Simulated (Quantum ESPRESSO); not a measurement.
**Input and output of a self-consistent single point for CsSnI3 (Pm-3m, 5 atoms in the cell) (Quantum ESPRESSO)**

Level of theory: LDA (PZ), GBRV 1.5 ultrasoft (LDA) pseudopotentials (plane waves; Quantum ESPRESSO).

Input as run:

```fortran
&control
  calculation = 'scf'
  prefix = 'run'
  outdir = './tmp'
  pseudo_dir = './'
  tprnfor = .true.
  tstress = .true.
/
&system
  ibrav = 1
  A = 6.28623000
  nat = 5
  ntyp = 3
  ecutwfc = 40
  ecutrho = 200
  occupations = 'smearing'
  smearing = 'fd'
  degauss = 0.0036749
/
&electrons
  conv_thr = 1.0d-9
/
ATOMIC_SPECIES
Cs   132.9055  cs_lda_v1.uspp.F.UPF
Sn   118.7100  sn_lda_v1.4.uspp.F.UPF
I    126.9045  i_lda_v1.uspp.F.UPF
ATOMIC_POSITIONS alat
Cs    0.50000000    0.50000000    0.50000000
Sn    0.00000000    0.00000000    0.00000000
I     0.50000000    0.00000000    0.00000000
I     0.00000000    0.50000000    0.00000000
I     0.00000000    0.00000000    0.50000000
K_POINTS automatic
4 4 4  0 0 0
```

Output, abridged:

```
     G-vector sticks info
     --------------------
     sticks:   dense  smooth     PW     G-vecs:    dense   smooth      PW
     Sum        2241    1789    517                80173    57363    8829

     bravais-lattice index     =            1
     lattice parameter (alat)  =      11.8793  a.u.
     unit-cell volume          =    1676.3604 (a.u.)^3
     number of atoms/cell      =            5
     number of atomic types    =            3
     number of electrons       =        44.00
     number of Kohn-Sham states=           26
     kinetic-energy cutoff     =      40.0000  Ry
     charge density cutoff     =     200.0000  Ry
     scf convergence threshold =      1.0E-09
     mixing beta               =       0.7000
     number of iterations used =            8  plain     mixing
     Exchange-correlation= SLA  PZ   NOGX NOGC
                           (   1   1   0   0   0   0   0)

     crystal axes: (cart. coord. in units of alat)
               a(1) = (   1.000000   0.000000   0.000000 )
               a(2) = (   0.000000   1.000000   0.000000 )
               a(3) = (   0.000000   0.000000   1.000000 )

     reciprocal axes: (cart. coord. in units 2 pi/alat)
               b(1) = (  1.000000  0.000000  0.000000 )
               b(2) = (  0.000000  1.000000  0.000000 )
               b(3) = (  0.000000  0.000000  1.000000 )

     ./cs_lda_v1.uspp.F.UPF
     Pseudo is Ultrasoft + core correction, Zval =  9.0
     Using radial grid of  905 points,  6 beta functions with:
     Q(r) pseudized with  6 coefficients,  rinner =    1.500   1.500   1.500
                                                       1.500   1.500

     ./sn_lda_v1.4.uspp.F.UPF
     Pseudo is Ultrasoft + core correction, Zval = 14.0
     Using radial grid of  891 points,  6 beta functions with:
     Q(r) pseudized with  8 coefficients,  rinner =    1.350   1.350   1.350
                                                       1.350   1.350

     ./i_lda_v1.uspp.F.UPF
     Pseudo is Ultrasoft + core correction, Zval =  7.0
     Using radial grid of  893 points,  6 beta functions with:
     Q(r) pseudized with  8 coefficients,  rinner =    1.500   1.500   1.500
                                                       1.500   1.500

     atomic species   valence    mass     pseudopotential
     Cs                9.00   132.90550     Cs( 1.00)
     Sn               14.00   118.71000     Sn( 1.00)
     I                 7.00   126.90450     I ( 1.00)

     48 Sym. Ops., with inversion, found

   Cartesian axes

     site n.     atom                  positions (alat units)
         1        Cs     tau(   1) = (   0.5000000   0.5000000   0.5000000  )
         2        Sn     tau(   2) = (   0.0000000   0.0000000   0.0000000  )
         3        I      tau(   3) = (   0.5000000   0.0000000   0.0000000  )
         4        I      tau(   4) = (   0.0000000   0.5000000   0.0000000  )
         5        I      tau(   5) = (   0.0000000   0.0000000   0.5000000  )

     number of k points=    10  Fermi-Dirac smearing, width (Ry)=  0.0037
                       cart. coord. in units 2pi/alat
        k(    1) = (   0.0000000   0.0000000   0.0000000), wk =   0.0312500
        k(    2) = (   0.0000000   0.0000000   0.2500000), wk =   0.1875000
        k(    3) = (   0.0000000   0.0000000  -0.5000000), wk =   0.0937500
   [... 7 lines left out ...]

     Dense  grid:    80173 G-vectors     FFT dimensions: (  54,  54,  54)

     Smooth grid:    57363 G-vectors     FFT dimensions: (  48,  48,  48)

     Initial potential from superposition of free atoms

     starting charge      42.9678, renormalised to      44.0000

     Self-consistent Calculation

     iteration #  1     ecut=    40.00 Ry     beta= 0.70
     Davidson diagonalization with overlap
     ethr =  1.00E-02,  avg # of iterations =  2.4

     Threshold (ethr) on eigenvalues was too large:
     Diagonalizing with lowered threshold

     Davidson diagonalization with overlap
     ethr =  4.07E-04,  avg # of iterations =  3.0

     total energy              =    -416.25206652 Ry
     estimated scf accuracy    <       0.18858142 Ry

     iteration #  2     ecut=    40.00 Ry     beta= 0.70
     Davidson diagonalization with overlap
     ethr =  4.29E-04,  avg # of iterations =  3.0

     total energy              =    -416.30736800 Ry
     estimated scf accuracy    <       0.04641888 Ry

     iteration #  3     ecut=    40.00 Ry     beta= 0.70
     Davidson diagonalization with overlap
     ethr =  1.05E-04,  avg # of iterations =  2.8

     total energy              =    -416.31860410 Ry
     estimated scf accuracy    <       0.00168261 Ry

   [... 3 blocks of this kind left out ...]

     iteration #  7     ecut=    40.00 Ry     beta= 0.70
     Davidson diagonalization with overlap
     ethr =  2.63E-10,  avg # of iterations =  5.2

     total energy              =    -416.31905175 Ry
     estimated scf accuracy    <          2.9E-09 Ry

     iteration #  8     ecut=    40.00 Ry     beta= 0.70
     Davidson diagonalization with overlap
     ethr =  6.57E-12,  avg # of iterations =  7.7

     End of self-consistent calculation

          k = 0.0000 0.0000 0.0000 (  7123 PWs)   bands (ev):

   -18.6954 -18.4481 -18.4481 -18.4285 -18.4285 -18.4285  -9.5942  -8.9505
    -8.9505  -5.4091  -5.4091  -5.4091  -2.8704  -0.9606  -0.9606  -0.9606
     1.3680   1.3680   1.3680   1.5059   1.5059   1.5059   5.4805   6.5880
     6.5880   6.9974

          k = 0.0000 0.0000 0.2500 (  7124 PWs)   bands (ev):

   -18.6952 -18.4481 -18.4475 -18.4285 -18.4285 -18.4285  -9.5236  -9.0313
    -8.9491  -5.4062  -5.4062  -5.4016  -3.3325  -0.9085  -0.9085  -0.0360
     1.2622   1.2622   1.2860   1.4379   1.4379   1.4746   6.0648   6.2378
     6.9107   7.0639

   [... 8 blocks of this kind left out ...]

     the Fermi energy is     3.5389 ev

!    total energy              =    -416.31905176 Ry
     estimated scf accuracy    <          1.1E-10 Ry
     smearing contrib. (-TS)   =      -0.00002741 Ry
     internal energy E=F+TS    =    -416.31902435 Ry

     The total energy is F=E-TS. E is the sum of the following terms:
     one-electron contribution =    -126.77966429 Ry
     hartree contribution      =      81.18747392 Ry
     xc contribution           =    -214.74357042 Ry
     ewald contribution        =    -155.98326356 Ry

     convergence has been achieved in   8 iterations

     Forces acting on atoms (cartesian axes, Ry/au):

     atom    1 type  1   force =     0.00000000    0.00000000    0.00000000
   [... zero for the other atoms too ...]

     Total force =     0.000000     Total SCF correction =     0.000000

          total   stress  (Ry/bohr**3)                   (kbar)     P=      -18.34
  -0.00012468   0.00000000   0.00000000          -18.34        0.00        0.00
   0.00000000  -0.00012468   0.00000000            0.00      -18.34        0.00
   0.00000000   0.00000000  -0.00012468            0.00        0.00      -18.34

   JOB DONE.
```

The run converged in 8 iterations.

The starting cell comes from a database of computed structures (which also holds hypothetical and non-ambient phases and stackings), without a prior relaxation at this level.

Cost on one core of a shared machine: roughly 70 s.
